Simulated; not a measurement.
monolayer 1T ZrS2 under biaxial strain, atoms relaxed at each strain; no spin-orbit coupling. The unstrained cell has an area of 11.763 Å². With ΔE the energy over the unstrained sheet and ε the strain as a fraction, ΔE/ε² = A·(C11 + C12) + c·ε for a hexagonal sheet at rest.

The numbers are results of PBE (plane waves to 420 eV, PAW), not measurements.

```
run   strain (%)  ΔE/ε² (eV a cell)
----  ----------  -----------------
-4 %          -4               71.2
-2 %          -2               68.0
+2 %           2               63.5
+4 %           4                  ?
+6 %           6               58.0
```

Fit a straight line y = a·x + b by least squares to the 4 complete rows (x: strain (%); y: ΔE/ε² (eV a cell)).

the means are x̄ = 0.50 and ȳ = 65.175; Σ(x − x̄)² = 59.000 and Σ(x − x̄)(y − ȳ) = -76.150, so a = -1.291 and b = ȳ − a·x̄ = 65.82. The largest residual is 0.40. The intercept gives the biaxial modulus C11 + C12 = b/A = 90 N/m (1 eV/Å² = 16.02 N/m); the slope is the softening under tension.

What does the line predict for the withheld row, +4 %, and what did the calculation give?

the line gives 60.7; the calculation gave 60.6, a miss of -0.1, of the size of the fitted rows' scatter and rounding.
